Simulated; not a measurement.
An input (plane-wave PAW DFT at the r2SCAN level (500 eV), spin-orbit coupling left out):

Input:
```yaml
crystal:
  lattice:
    - [-0.0282894434, 3.1769199487, 3.1243603272]
    - [3.0161493416, 0.020250913, 3.0758199708]
    - [2.9603433905, 3.0725736412, 0.0760568641]
  atoms:
    - { symbol: Se, position: [0.25, 0.25, 0.25] }
    - { symbol: Hg, position: [0, 0, 0] }
basis: { ecutwfc: 500, ecutrho_ratio: 4, xc_grid: 4, fft_grid_basis: typed }
kpoints: { mp_grid: { grid: [9, 9, 9] } }
hamiltonian:
  xc: r2scan
  dispersion: none
  pseudopotentials: { kind: paw }
scf: { occupations: { method: fermi_dirac, width: 0.05 }, convergence: { dr2_threshold: 0.0000000002 } }
relax: { f_tol: 0.005, max_steps: 50 }
output: { forces: true, stress: true }
checkpoint: { write: state.ck, write_every: 1000 }
```

Task: Which symmetry and how many k-points will the program report, and about how many plane waves at Γ?

Result: Space group P1 (ITA 1) with 1 operations, k-points 365 of 729, and 1455 plane waves at Γ.

Task: And the final pressure?

Result: 1.62 GPa (compression positive).

The cells carry an imposed strain or load. No phonon test of stability was made. All final runs are without spin polarisation. The cell was made from HgSe in the zinc blende structure (space group F-43m, No. 216) by this change: strain tensor (xx, yy, zz, yz, xz, xy) = (−2.89, +0.74, −0.96, +2.02, +0.45, −1.36) %.
